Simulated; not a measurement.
# A computed series for BN: response to strain

Consider BN in the h-BN type structure (space group P6_3/mmc, No. 194; a = 2.500 Å, c = 6.525 Å; layered, stacked along the Cartesian z axis). Axes: x lies along a and z along c of the hexagonal cell.

Strains are applied to the cell and any free atomic positions relax; under stress the whole cell relaxes.

Calculations: r2SCAN+rVV10, scalar-relativistic without spin-orbit coupling, earlier PAW set.

```csv
variant,smallest direct gap,gap character,space group,band gap,volume per atom
base,5.18 eV,"indirect, k = (0.267, 1/3, 0) in the run's primitive reciprocal basis → M",P6_3/mmc (No. 194),4.74 eV,8.83 Å³
uniaxial strain ε_xx = −0.88 %,5.20 eV,"indirect, k = (0.400, 0.267, 0) in the run's primitive reciprocal basis → Y",Cmcm (No. 63),4.72 eV,8.75 Å³
uniaxial strain ε_yy = −0.84 %,5.19 eV,"indirect, k = (0.267, 1/3, 0) in the run's primitive reciprocal basis → S",Cmcm (No. 63),4.73 eV,8.75 Å³
tensor shear ε_yz = +1.84 %,5.09 eV,"indirect, D → Y₂",C2/m (No. 12),4.72 eV,8.83 Å³
"uniaxial stress, 8 GPa compression along x",5.19 eV,"indirect, k = (0.400, 0.267, 0) in the run's primitive reciprocal basis → Y",Cmcm (No. 63),4.71 eV,8.77 Å³
```

Gaps are read from a Γ-centred 15 × 15 × 5 mesh together with points along the band path (the mesh alone misses M), and in all rows but the sheared one the valence band edge is a general mesh point near K, so band-gap shifts as small as those here may come partly from the mesh. Stability under load was not tested beyond the relaxation. k-point labels follow each cell's own Brillouin zone.
